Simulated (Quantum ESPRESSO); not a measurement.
σxx against uniaxial strain in zinc-blende BAs (space group 216): C11 (Quantum ESPRESSO, LDA)

```xyz
2
Lattice="0.0000 2.3741 2.3741 2.3385 0.0000 2.3741 2.3385 2.3741 0.0000" Properties=species:S:1:pos:R:3 pbc="T T T"
B      0.0000     0.0000     0.0000
As     3.5078     3.5612     3.5612
```

Method: LDA (PZ), GBRV 1.5 ultrasoft (LDA) pseudopotentials (plane waves; Quantum ESPRESSO 7.5). Settings: ecutwfc = 52 Ry; ecutrho = 260 Ry; occupations = smearing; smearing = fermi-dirac; degauss = 0.000734986 Ry; potentials = {B: b_lda_v1.4.uspp.F.UPF, As: as_lda_v1.uspp.F.UPF}; K_POINTS = automatic 14 14 14 0 0 0; conv_thr = 1e-10 Ry; mixing_beta = 0.3. The cell above is the first row's. The rows stretch one cube axis (x) by the strain ε and hold the other two. Stress is positive in tension. In all rows fractional positions and the k mesh are held.

```
ε (%)  σxx (GPa)
-----  ---------
-1.5           ?
-1.0       -2.81
-0.5       -1.35
0.0         0.10
0.5         1.53
1.0         2.94
1.5         4.33
2.0         5.71
```

Taking a parabola for σxx over the 7 complete rows: Least squares gives σxx = 0.099 + 2.8752·ε - 0.0352·ε². Residuals (row less fit): 0.001, -0.003, 0.001, 0.002, 0.001, -0.003, 0.001; standard error 0.002 (degrees of freedom: 4). The slope at ε = 0, 2.8752 GPa per cent, gives C11 ≈ 100 × 2.8752 = 288 GPa, for the static lattice.

### Question
Estimate the missing σxx (ε = -1.5); what did the run itself give?

### Answer
σxx = 0.099 + 2.8752 × (-1.5) - 0.0352 × (-1.5)² = -4.293 GPa. The calculation gives -4.29 GPa, which the fit meets to the printed digits. The row lies outside the fitted rows, so this is an extrapolation.

Carrying the step between the two nearest rows on in a straight line would have given -4.27, off by 0.02; series whose last step already gives the withheld value aren't shown. The reference cell has the volume at which an earlier scan in this program and functional put its minimum by a fit. The runs keep the symmetry of the cell, so they don't test it for distortions. The unstrained cell stands at a pressure of -0.10 GPa, and the constants belong to that pressure. By symmetry this strain leaves no force on the atoms; the largest in the rows is 0.000 eV/Å. Cutoffs and mesh are single choices, not tested for convergence of this quantity. Series with a scatter that would blur these digits, or in which a gap closes, are not shown. Strain series were run only where this level's volume lies within 10 % of a first guess from the measured size.
